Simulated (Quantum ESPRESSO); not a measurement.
A self-consistent single point of Nb (Im-3m, 1 atom in the cell) with Quantum ESPRESSO.

Method: PBE, SSSP 1.1.2 precision (PBE) pseudopotentials (plane waves; Quantum ESPRESSO).

The change in words: lattice scaled by 0.98; ecutwfc: 50 Ry → 90 Ry; ecutrho: 400 Ry → 720 Ry; potentials: SSSP 1.1.2 precision (PBE). Reference geometry:
```
CELL_PARAMETERS angstrom
      1.65825     1.65825     1.65825
     -1.65825     1.65825     1.65825
     -1.65825    -1.65825     1.65825
ATOMIC_POSITIONS crystal
  Nb 0.00000 0.00000 0.00000
```

Reference input (self-consistent single point, DFT, PBE, plane waves, SSSP 1.1.2 efficiency (PBE) pseudopotentials): ecutwfc = 50 Ry; ecutrho = 400 Ry; occupations = smearing; smearing = fermi-dirac; degauss = 0.0073499 Ry; potentials = {Nb: Nb.pbe-spn-kjpaw_psl.0.3.0.UPF}; K_POINTS = automatic 8 8 8 0 0 0; conv_thr = 1e-10 Ry; mixing_beta = 0.7. This run's input differs from it in these lines:

```diff
@@ -11,7 +11,7 @@
    ibrav = 3
-   celldm(1) = 6.26727669
+   celldm(1) = 6.14193116
    nat = 1
    ntyp = 1
-   ecutwfc = 50
-   ecutrho = 400
+   ecutwfc = 90
+   ecutrho = 720
    occupations = 'smearing'
```

The potential file is the same in both runs: the SSSP efficiency and precision sets share it for Nb, and only the cutoffs differ.

Output (repeated stretches shortened):

```
     Self-consistent Calculation

     iteration #  1     ecut=    90.00 Ry     beta= 0.70

---- Real-time Memory Report at c_bands before calling an iterative solver
           166 MiB given to the printing process from OS
            36 MiB allocation reported by mallinfo(arena+hblkhd)
------------------

     Threshold (ethr) on eigenvalues was too large:
     Diagonalizing with lowered threshold

---- Real-time Memory Report at c_bands before calling an iterative solver
           175 MiB given to the printing process from OS
            45 MiB allocation reported by mallinfo(arena+hblkhd)
------------------

   [... lines left out ...]

---- Real-time Memory Report at c_bands before calling an iterative solver
           184 MiB given to the printing process from OS
            52 MiB allocation reported by mallinfo(arena+hblkhd)
------------------

     total energy              =    -334.26927374 Ry
     estimated scf accuracy    <          2.0E-09 Ry

     iteration #  9     ecut=    90.00 Ry     beta= 0.70

---- Real-time Memory Report at c_bands before calling an iterative solver
           184 MiB given to the printing process from OS
            52 MiB allocation reported by mallinfo(arena+hblkhd)
------------------
     End of self-consistent calculation

     the Fermi energy is    18.8960 ev

!    total energy              =    -334.26927374 Ry
     estimated scf accuracy    <          4.5E-12 Ry
     smearing contrib. (-TS)   =      -0.00321241 Ry
     internal energy E=F+TS    =    -334.26606133 Ry

      -> PAW hartree energy AE =      69.92840260 Ry
      -> PAW hartree energy PS =     -69.55627853 Ry
      -> PAW xc energy AE      =    -236.01537596 Ry
      -> PAW xc energy PS      =      27.15317127 Ry
      -> total E_H with PAW    =      14.76748949 Ry
      -> total E_XC with PAW   =    -237.85273252 Ry

     convergence has been achieved in   9 iterations

     Forces acting on atoms (cartesian axes, Ry/au):

     atom    1 type  1   force =     0.00000000    0.00000000    0.00000000

     Total force =     0.000000     Total SCF correction =     0.000000

          total   stress  (Ry/bohr**3)                   (kbar)     P=      114.21
   0.00077636  -0.00000000   0.00000000          114.21       -0.00        0.00
  -0.00000000   0.00077636  -0.00000000           -0.00      114.21       -0.00
   0.00000000  -0.00000000   0.00077636            0.00       -0.00      114.21

   JOB DONE.
```

The run converged in 9 iterations. Against the reference run the pressure goes from -0.82 to 11.42 GPa.

The starting cell has typed, rounded lattice constants, without a prior relaxation at this level. Its lattice was rescaled by up to half a per cent. For this run, on top of that: lattice scaled by 0.98. Spin polarisation is off.
